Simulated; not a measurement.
**KNbO3 under a change: pressure −2 GPa**

Take KNbO₃ (space group P4mm, No. 99; a = 3.975 Å, c = 4.110 Å) as the base.

Perturbation: a negative pressure, −2 GPa.

The values are results of r2SCAN (PAW; 500 eV plane waves; spin-orbit coupling left out), earlier PAW set, not measurements. Γ-centred 8×8×8 mesh, Fermi–Dirac width 0.05 eV.

```json
[
 {"quantity": "volume per atom", "base": "12.99 Å³", "changed": "13.25 Å³", "shift": "+0.26 Å³"},
 {"quantity": "density", "base": "4.60 g/cm³", "changed": "4.51 g/cm³", "shift": "-0.09 g/cm³"},
 {"quantity": "lattice parameter a", "base": "397.5 pm", "changed": "398.2 pm", "shift": "+0.7 pm"},
 {"quantity": "c/a ratio", "base": "1.034", "changed": "1.049", "shift": "+0.015"},
 {"quantity": "shortest interatomic distance", "base": "184.3 pm", "changed": "183.1 pm", "shift": "-1.25 pm"},
 {"quantity": "enthalpy H = E + PV relative to the base's energy", "base": "–", "changed": "-0.16 eV/atom", "shift": "–"},
 {"quantity": "band gap", "base": "2.01 eV", "changed": "2.00 eV", "shift": "-0.01 eV"},
 {"quantity": "gap character", "base": "indirect, A → Γ", "changed": "indirect, A → Γ", "shift": "–"},
 {"quantity": "smallest direct gap", "base": "2.91 eV", "changed": "2.91 eV", "shift": "0.00 eV"},
 {"quantity": "mean gap deformation potential ΔEg/Δln V", "base": "–", "changed": "-0.5 eV", "shift": "–"}
]
```

Load acts through the strain it causes; cell and atoms are relaxed under it. Whether these cells are dynamically stable was not tested. This is not the structure that KNbO3 has at room temperature and ambient pressure.
